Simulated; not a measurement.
# A computed series for GaN: element substitutions

The reference is GaN in the wurtzite structure (space group P6_3mc, No. 186).

```xyz
4
Lattice="3.1831 0.0000 0.0000 -1.5916 2.7567 0.0000 0.0000 0.0000 5.1836" Properties=species:S:1:pos:R:3 pbc="T T T"
Ga     1.5916     0.9189     0.0051
Ga     0.0000     1.8378     2.5969
N      1.5916     0.9189     3.2357
N      0.0000     1.8378     0.6439
```

Each row replaces one element on all its sites; cell and atoms are relaxed.

Computed with DFT with r2SCAN, PAW potentials and a 500 eV plane-wave cutoff, spin-orbit coupling left out.

Candidates:
(a) N → B
(b) N → Sb
(c) Ga → B
(d) Ga → Al

Before the change:

The band gap comes out as 2.35 eV.

**Question.** Order them by band gap, highest first.

**Answer.** (c) Ga → B (5.75 eV), (d) Ga → Al (4.88 eV), (b) N → Sb (0.40 eV), (a) N → B (zero)

Spin-orbit coupling, missing from the scalar runs, can matter with Sb. Stability against distortions was not tested. As relaxed here, GaB is a hypothetical phase, not in the database extracts checked. For GaSb in this form, whether it has been made was not checked. The final runs are not spin-polarised. GaB (to P6_3/mmc) changed shape or symmetry markedly on relaxing and may have left the parent's structure type. This is not the structure that GaSb has at room temperature and ambient pressure.
